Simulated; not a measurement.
The reference is C in the diamond structure (space group Fd-3m, No. 227; a = 3.5537 Å). Axes: x, y, z lie along the cube axes.

Calculations: PBEsol (PAW, spin-orbit coupling left out), earlier PAW set.

Strains are applied to the cell and any free atomic positions relax; under biaxial strain the out-of-plane vector relaxes too.

One change was made to it. Results:

```tsv
quantity	base	after
band gap	4.04 eV	3.88 eV
pressure (mean of the normal stresses, compression positive)	0.0 kbar	98.2 kbar
valence-band top at Γ (three highest levels, from the VBM)	0.00, 0.00, 0.00 eV	0.00, 0.00, -0.24 eV
```

Q: Which of these changes matches the shifts?
A. uniaxial strain ε_yy = +5.58 %
B. biaxial strain −4.85 %, plane normal [111], relaxed out of plane
C. biaxial strain −1.20 %, plane normal [001], relaxed out of plane

A: C, biaxial strain −1.20 %, plane normal [001], relaxed out of plane. For comparison, the valence-band top at Γ in the other runs: uniaxial strain ε_yy = +5.58 % gives 0.00, 0.00, -0.84 eV; biaxial strain −4.85 %, plane normal [111], relaxed out of plane gives 0.00, 0.00, -0.51 eV.

No phonon test of stability was made.
